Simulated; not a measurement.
# O on the 1x1 (111) surface of fcc Au (the real clean face reconstructs), one in a 2x2 cell, started at the site 'hollow Au-Au-Au over Au at depth 4.8 Å'

All values below come from r2SCAN, at the PBE geometry and the start's symmetry (plane waves to 500 eV, PAW).

Model: 17-atom slab, 7.2 Å thick at the start under the adsorbate (thin: gaps and levels are the slab's own), 6x6x1 mesh, Fermi-Dirac 0.1 eV, dipole correction, single point; on the structure that PBE left under its start's symmetry; spin-polarised, no spin-orbit, no U, no dispersion correction. The starting moment vanished. The program's check for a lower electronic state was not made. At the end it is bonded to 3 Au. In PBE it is, or lies within 0.03 eV of, the lowest of the starts that converged; the order may differ at this level.

```
Item                                                                                                                       Value
--------------------------------------------------------------------------------------  ----------------------------------------
adsorption energy against ½ O2(g) at the same level                                                                     -0.15 eV
work function of the top face                                                                                            5.85 eV
change of the work function                                                                                              0.71 eV
change of the step from the bottom to the top vacuum level, against the clean slab                                       0.63 eV
height of the binding atom over the mean of the host atoms within 0.3 Å of the top one                                  117.2 pm
magnetic moment of the cell                                                                                              0.00 μB
nearest host atoms of the binding atom                                                  Au at 2.11 Å, Au at 2.11 Å, Au at 2.11 Å
cost                                                                                      about 22 core-minutes (a rough figure)
```

A negative adsorption energy means that the adsorbate is more stable on the surface than in its reference.
